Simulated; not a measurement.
Defect migration in TiSi2 (Cmcm): Si vacancy, neutral cell. These are PBE, PAW (plane waves to 420 eV) values and carry that method's errors.

Cell of 72 host sites held at the relaxed PBE lattice; a 2×1×2 k-point mesh shifted by half a step along a and c; Fermi-Dirac width 0.10 eV, spin-restricted; finite-size errors left in. No zero-point or tunnelling terms. Forms of the defect that were not tried may lie lower. The start lies 0.21 eV above the lowest site run (PBE).

Barriers: single points on a 3×2×4 k-point mesh shifted by half a step at the bands' geometries.

Relaxed starting cell (atoms counted from 1):

```xyz
71
Lattice="10.6430 0.0000 0.0000 0.0000 13.5611 0.0000 0.0000 0.0000 7.1603" Properties=species:S:1:pos:R:3 pbc="T T T"
Ti     1.8356     8.1375     2.6813
Ti     1.7791     8.1663     6.2615
Ti     5.3227     8.1752     2.6814
Ti     5.3227     8.1833     6.2615
Ti     8.8098     8.1376     2.6813
Ti     8.8663     8.1664     6.2615
Ti     0.0012    12.1906     0.8387
Ti     0.0012    12.1906     4.5240
Ti     3.5564    12.1683     0.8966
Ti     3.5564    12.1683     4.4661
Ti     7.0888    12.1684     0.8966
Ti     7.0888    12.1684     4.4661
Si     1.7234    12.6451     2.6813
Si     1.7906    12.7562     6.2615
Si     5.3226    12.7683     2.6813
Si     5.3227    12.7576     6.2615
Si     8.9219    12.6450     2.6813
Si     8.8547    12.7561     6.2615
Si     0.0012     7.6971     0.9175
Si     0.0012     7.6971     4.4452
Si     3.5604     7.5956     0.8856
Si     3.5604     7.5956     4.4771
Si     7.0850     7.5956     0.8856
Si     7.0850     7.5956     4.4770
Si     0.0010    10.1790     6.2616
Si     3.5398    10.1755     2.6815
Si     3.4723    10.1844     6.2616
Si     7.1055    10.1755     2.6814
Si     7.1731    10.1845     6.2616
Si     1.6978    10.1581     0.9733
Si     1.6977    10.1580     4.3895
Si     5.3227    10.1747     0.8651
Si     5.3228    10.1747     4.4977
Si     8.9475    10.1581     0.9733
Si     8.9475    10.1581     4.3895
Ti     0.0012     1.4058     2.6812
Ti     0.0012     1.4058     6.2614
Ti     3.5448     1.4050     2.6812
Ti     3.5419     1.4030     6.2614
Ti     7.1005     1.4050     2.6812
Ti     7.1035     1.4030     6.2614
Ti     1.7691     5.4085     0.8874
Ti     1.7691     5.4086     4.4751
Ti     5.3227     5.3899     0.8904
Ti     5.3227     5.3899     4.4721
Ti     8.8763     5.4085     0.8874
Ti     8.8763     5.4085     4.4751
Si     0.0011     6.0399     2.6813
Si     0.0011     6.0608     6.2614
Si     3.5540     5.9932     2.6813
Si     3.5499     5.9845     6.2614
Si     7.0913     5.9932     2.6813
Si     7.0955     5.9845     6.2614
Si     1.7722     0.7618     0.9124
Si     1.7722     0.7617     4.4501
Si     5.3226     0.8017     0.8873
Si     5.3226     0.8017     4.4752
Si     8.8732     0.7618     0.9124
Si     8.8732     0.7618     4.4501
Si     1.7705     3.4089     2.6812
Si     1.7750     3.4109     6.2614
Si     5.3226     3.3964     2.6812
Si     5.3227     3.3996     6.2614
Si     8.8749     3.4089     2.6812
Si     8.8704     3.4109     6.2614
Si     0.0011     3.3933     0.8894
Si     0.0011     3.3933     4.4730
Si     3.5464     3.3897     0.8942
Si     3.5464     3.3897     4.4682
Si     7.0990     3.3898     0.8943
Si     7.0990     3.3898     4.4682
```

End state 1 differs by these moves (Å; atoms that move under 0.08 Å are left out):

```json
[
 {"atom": "1", "element": "Ti", "Δx": "-0.06", "Δy": "0.03", "Δz": "-0.05"},
 {"atom": "8", "element": "Ti", "Δx": "-0.06", "Δy": "0.03", "Δz": "-0.05"},
 {"atom": "14", "element": "Si", "Δx": "-0.02", "Δy": "-0.10", "Δz": "-0.03"},
 {"atom": "17", "element": "Si", "Δx": "-0.06", "Δy": "0.11", "Δz": "0.00"},
 {"atom": "19", "element": "Si", "Δx": "-0.02", "Δy": "-0.10", "Δz": "-0.03"},
 {"atom": "22", "element": "Si", "Δx": "-0.06", "Δy": "0.11", "Δz": "0.00"},
 {"atom": "25", "element": "Si", "Δx": "0.08", "Δy": "0.02", "Δz": "-0.08"},
 {"atom": "26", "element": "Si", "Δx": "-0.07", "Δy": "0.02", "Δz": "0.08"},
 {"atom": "27", "element": "Si", "Δx": "0.00", "Δy": "0.01", "Δz": "-0.08"},
 {"atom": "29", "element": "Si", "Δx": "-0.08", "Δy": "-0.01", "Δz": "0.03"},
 {"atom": "30", "element": "Si", "Δx": "0.08", "Δy": "0.02", "Δz": "-0.08"},
 {"atom": "31", "element": "Si", "Δx": "-1.62", "Δy": "0.04", "Δz": "-1.63"},
 {"atom": "32", "element": "Si", "Δx": "-0.08", "Δy": "-0.01", "Δz": "0.03"},
 {"atom": "34", "element": "Si", "Δx": "0.00", "Δy": "0.01", "Δz": "-0.08"},
 {"atom": "35", "element": "Si", "Δx": "-0.07", "Δy": "0.02", "Δz": "0.08"}
]
```

Question: What forward and backward barriers to end state 1 does PBE, PAW give?

Answer: forward 0.53 eV, backward 0.53 eV; at the saddle point atom 31 has neighbours 2 Si at 2.75, 3 Si at 2.77, Si at 2.78; 2 Ti at 2.46 Å. The saddle point's order was not checked, and it lies on a symmetry element of the cell, where a band can be held.
